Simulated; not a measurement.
Levels about the gap of amorphous titania (Ti16O32) (48 atoms in a cell of 610 Å³, 3.48 g/cm³; zone centre alone, so wide bands show as single levels with stretches between that a denser mesh fills), at the geometry that PBE relaxed, where it gives 0.1 GPa on a denser mesh. The participation number counts the atoms over which a state spreads; weights are charges in smoothed Voronoi cells. The levels come from a single point, so bond lengths are those of that geometry. Method of the levels: PBE, scalar-relativistic without spin-orbit coupling. Sampling: the zone centre alone; Fermi-Dirac width 0.02 eV; no spin polarisation.

It comes from a melt-quench run on a machine-learned potential (CHGNet), relaxed afterwards by DFT. O atoms were pushed apart under 1.9 Å during the dynamics, to hinder bonds among them. The hot cell started wider than the set density and was brought back towards it in steps. It is the lowest in DFT energy of 2 quenches. It is a model cell: composition and starting density were chosen by hand, and all elements were melted together. No dispersion term was used. Its density started from a set value of 3.76 and ended at 3.48 g/cm³. The simulated quench (nominally 240 K/ps over its main leg) is rapid and tends to freeze in more defects than a deposited or slowly cooled glass has. A cell of this size samples the disorder only roughly. The volume was free in the relaxation, at fixed shape. Stress components on the final sampling reach 2.5 GPa.

```tsv
E - E(highest filled), eV	filling	participation number	largest on	weight O	weight Ti
-0.42	filled	22.9	O, 2 neighbours	0.93	0.07
-0.33	filled	14.4	O, 4 neighbours	0.92	0.08
-0.30	filled	13.3	O, 4 neighbours	0.92	0.08
-0.23	filled	17.0	O, 4 neighbours	0.94	0.06
-0.15	filled	17.4	O, 3 neighbours	0.94	0.06
-0.11	filled	14.4	O, 3 neighbours	0.93	0.07
0.00	filled	9.9	O, 2 neighbours	0.92	0.08
2.72	empty	14.7	Ti, 6 neighbours	0.20	0.80
2.76	empty	8.5	Ti, 6 neighbours	0.20	0.80
2.86	empty	14.7	Ti, 6 neighbours	0.19	0.81
2.93	empty	11.7	Ti, 5 neighbours	0.18	0.82
2.99	empty	9.0	Ti, 5 neighbours	0.19	0.81
3.02	empty	10.4	Ti, 7 neighbours	0.18	0.82
3.07	empty	15.2	Ti, 6 neighbours	0.18	0.82
```

Most localised among these is the empty level at +2.76 eV, which still spreads over some 8.5 atoms. Its largest share is on a Ti atom with 6 neighbours (O 1.84 Å, O 1.92 Å, O 2.03 Å, O 2.05 Å, O 2.12 Å, O 2.25 Å).
